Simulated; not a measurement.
The reference is In₃Co (space group P4_2/mnm, No. 136; a = 6.766 Å, c = 7.010 Å; non-magnetic). Axes: x, y, z lie along a, b, c of the conventional cell.

Calculations: PBEsol, no spin-orbit coupling.

Before the change:

* **Pressure**: 0.0 GPa
* **Shortest interatomic distance**: 2.575 Å

One thing is altered: tensile biaxial strain of 0.85 % in the plane normal to [001], as in epitaxy on a mismatched substrate; the out-of-plane cell vector and the atoms relax.

**Question.** How does this affect the energy relative to the base, pressure and shortest interatomic distance?

**Answer.** The energy goes up by 1.4 meV/atom; the pressure (mean of the normal stresses, compression positive) goes from zero to -0.9 GPa; the shortest interatomic distance rises by 0.0182 Å (2.575 Å → 2.594 Å).

Without a gap, meshes like the base's 6×6×6 leave anisotropic stresses uncertain by several tenths of a GPa, and small strain energies with them. Whether these cells are dynamically stable was not tested. Seeded moments were not kept for the base. All final runs are without spin polarisation.
